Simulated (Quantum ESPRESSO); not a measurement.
**Worked example: self-consistent single point of CdTe (R3m, 2 atoms in the cell) in Quantum ESPRESSO**

Method: PBE, GBRV 1.5 ultrasoft (PBE) pseudopotentials (plane waves; Quantum ESPRESSO).

Input as run:

```fortran
&CONTROL
    calculation = 'scf',
    prefix = 'run',
    outdir = './out',
    pseudo_dir = './',
    tprnfor = .true.,
    tstress = .true.,
/
&SYSTEM
    ibrav = 5,
    celldm(1) = 8.684799729,
    celldm(4) = 0.50000000000,
    nat = 2,
    ntyp = 2,
    ecutwfc = 40,
    ecutrho = 200,
    occupations = 'smearing',
    smearing = 'fermi-dirac',
    degauss = 0.0036749,
/
&ELECTRONS
    conv_thr = 1.0d-10,
    mixing_beta = 0.5,
/
ATOMIC_SPECIES
Cd   112.4140  cd_pbe_v1.uspp.F.UPF
Te   127.6000  te_pbe_v1.uspp.F.UPF
ATOMIC_POSITIONS {crystal}
Cd    0.004442000    0.004442000    0.004442000
Te    0.250000000    0.250000000    0.250000000
K_POINTS {automatic}
3 3 3  0 0 0
```

The program printed (abridged):

```
     G-vector sticks info
     --------------------
     sticks:   dense  smooth     PW     G-vecs:    dense   smooth      PW
     Sum        1039     847    253                22219    15905    2637

     bravais-lattice index     =            5
     lattice parameter (alat)  =       8.6848  a.u.
     unit-cell volume          =     463.1956 (a.u.)^3
     number of atoms/cell      =            2
     number of atomic types    =            2
     number of electrons       =        18.00
     number of Kohn-Sham states=           13
     kinetic-energy cutoff     =      40.0000  Ry
     charge density cutoff     =     200.0000  Ry
     scf convergence threshold =      1.0E-10
     mixing beta               =       0.5000
     number of iterations used =            8  plain     mixing
     Exchange-correlation= SLA  PW   PBE  PBE
                           (   1   4   3   4   0   0   0)

     crystal axes: (cart. coord. in units of alat)
               a(1) = (   0.500000  -0.288675   0.816497 )
               a(2) = (   0.000000   0.577350   0.816497 )
               a(3) = (  -0.500000  -0.288675   0.816497 )

     reciprocal axes: (cart. coord. in units 2 pi/alat)
               b(1) = (  1.000000 -0.577350  0.408248 )
               b(2) = (  0.000000  1.154701  0.408248 )
               b(3) = ( -1.000000 -0.577350  0.408248 )

     ./cd_pbe_v1.uspp.F.UPF
     Pseudo is Ultrasoft + core correction, Zval = 12.0
     Using radial grid of  889 points,  6 beta functions with:
     Q(r) pseudized with  6 coefficients,  rinner =    1.000   1.000   1.000
                                                       1.000   1.000

     ./te_pbe_v1.uspp.F.UPF
     Pseudo is Ultrasoft + core correction, Zval =  6.0
     Using radial grid of  891 points,  5 beta functions with:
     Q(r) pseudized with  6 coefficients,  rinner =    1.800   1.800   1.800
                                                       1.800   1.800

     atomic species   valence    mass     pseudopotential
     Cd               12.00   112.41400     Cd( 1.00)
     Te                6.00   127.60000     Te( 1.00)

      6 Sym. Ops. (no inversion) found

   Cartesian axes

     site n.     atom                  positions (alat units)
         1        Cd     tau(   1) = (   0.0000000  -0.0000000   0.0108806  )
         2        Te     tau(   2) = (   0.0000000  -0.0000000   0.6123724  )

     number of k points=     6  Fermi-Dirac smearing, width (Ry)=  0.0037
                       cart. coord. in units 2pi/alat
        k(    1) = (   0.0000000   0.0000000   0.0000000), wk =   0.0740741
        k(    2) = (  -0.3333333  -0.1924501   0.1360828), wk =   0.4444444
        k(    3) = (  -0.3333333   0.1924501   0.2721655), wk =   0.4444444
        k(    4) = (   0.3333333   0.5773503   0.0000000), wk =   0.4444444
        k(    5) = (   0.0000000   0.0000000   0.4082483), wk =   0.1481481
        k(    6) = (   0.6666667   0.3849002   0.1360828), wk =   0.4444444

     Dense  grid:    22219 G-vectors     FFT dimensions: (  40,  40,  40)

     Smooth grid:    15905 G-vectors     FFT dimensions: (  36,  36,  36)

     Initial potential from superposition of free atoms

     starting charge      17.4997, renormalised to      18.0000

     negative rho (up, down):  2.209E-02 0.000E+00

     Self-consistent Calculation

     iteration #  1     ecut=    40.00 Ry     beta= 0.50
     Davidson diagonalization with overlap
     ethr =  1.00E-02,  avg # of iterations =  2.8

     Threshold (ethr) on eigenvalues was too large:
     Diagonalizing with lowered threshold

     Davidson diagonalization with overlap
     ethr =  4.85E-04,  avg # of iterations =  1.7

     negative rho (up, down):  2.152E-02 0.000E+00

     total energy              =    -141.24372061 Ry
     estimated scf accuracy    <       0.08604804 Ry

     iteration #  2     ecut=    40.00 Ry     beta= 0.50
     Davidson diagonalization with overlap
     ethr =  4.78E-04,  avg # of iterations =  2.0

     negative rho (up, down):  2.183E-02 0.000E+00

     total energy              =    -141.26843531 Ry
     estimated scf accuracy    <       0.00631052 Ry

     iteration #  3     ecut=    40.00 Ry     beta= 0.50
     Davidson diagonalization with overlap
     ethr =  3.51E-05,  avg # of iterations =  3.5

     negative rho (up, down):  2.206E-02 0.000E+00

     total energy              =    -141.26909599 Ry
     estimated scf accuracy    <       0.00087709 Ry

   [... 5 blocks of this kind left out ...]

     iteration #  9     ecut=    40.00 Ry     beta= 0.50
     Davidson diagonalization with overlap
     ethr =  1.59E-11,  avg # of iterations =  5.7

     negative rho (up, down):  2.212E-02 0.000E+00

     total energy              =    -141.26923662 Ry
     estimated scf accuracy    <          2.0E-09 Ry

     iteration # 10     ecut=    40.00 Ry     beta= 0.50
     Davidson diagonalization with overlap
     ethr =  1.10E-11,  avg # of iterations =  2.0

     negative rho (up, down):  2.212E-02 0.000E+00

     End of self-consistent calculation

          k = 0.0000 0.0000 0.0000 (  1989 PWs)   bands (ev):

    -5.9876  -3.1991  -3.1659  -3.1659  -2.9293  -2.9293   5.0937   5.1700
     5.1700   5.8476   9.6253   9.6253   9.6906

          k =-0.3333-0.1925 0.1361 (  1994 PWs)   bands (ev):

    -5.6928  -3.1446  -3.1250  -2.9258  -2.9206  -2.8072   1.5834   4.4799
     4.5908   6.9743  10.1810  10.3726  11.3562

   [... 4 blocks of this kind left out ...]

     the Fermi energy is     5.5287 ev

!    total energy              =    -141.26923662 Ry
     estimated scf accuracy    <          3.0E-11 Ry
     smearing contrib. (-TS)   =      -0.00000726 Ry
     internal energy E=F+TS    =    -141.26922936 Ry

     The total energy is F=E-TS. E is the sum of the following terms:
     one-electron contribution =     -46.75783540 Ry
     hartree contribution      =      35.94939238 Ry
     xc contribution           =     -53.87177330 Ry
     ewald contribution        =     -76.58901304 Ry

     convergence has been achieved in  10 iterations

     negative rho (up, down):  2.212E-02 0.000E+00

     Forces acting on atoms (cartesian axes, Ry/au):

     atom    1 type  1   force =     0.00000000    0.00000000   -0.01018906
     atom    2 type  2   force =     0.00000000    0.00000000    0.01018906

     Total force =     0.014410     Total SCF correction =     0.000010

     negative rho (up, down):  2.212E-02 0.000E+00
          total   stress  (Ry/bohr**3)                   (kbar)     P=       31.71
   0.00018385   0.00000000   0.00000000           27.04        0.00        0.00
   0.00000000   0.00018385   0.00000000            0.00       27.04        0.00
   0.00000000   0.00000000   0.00027906            0.00        0.00       41.05

   JOB DONE.
```

The run converged in 10 iterations.

The starting cell has typed, rounded lattice constants, without a prior relaxation at this level. Its lattice was rescaled by up to half a per cent. One atom was moved a little off its site on purpose. With a pressure of about 3 GPa the cell is away from its equilibrium volume at this level.
